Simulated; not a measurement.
## What Se on a C site, symmetric start does to TaC

Take a 16-atom supercell of TaC in the rock salt structure (space group Fm-3m, No. 225; a = 4.476 Å) at its relaxed geometry as the base.

One thing is altered: a neutral Se on a C site, symmetric start, atoms relaxed at fixed cell.

Level of theory: PBE, without spin-orbit coupling. Settings: 7×7×7 k-points, 0.05 eV Fermi–Dirac smearing.

| quantity | base | changed | shift |
|---|---|---|---|
| pressure | 0.0 GPa | 26.4 GPa | +26.4 GPa |
| energy gained by relaxation | – | 4.08 eV | – |
| largest displacement of a host atom from its site in the perfect cell | – | 0.20 Å | – |
| mean distance from the defect site to its nearest host atoms | 4.23 bohr | 4.60 bohr | +0.37 bohr |

The cell is small, so the values are those of an ordered compound at a high defect concentration; dilute-limit values will differ. The defect started on the symmetric site and kept its symmetry, so it may sit on a saddle. All final runs are without spin polarisation. An odd electron count without spin: TaC. The defect cell is not spin-polarised.
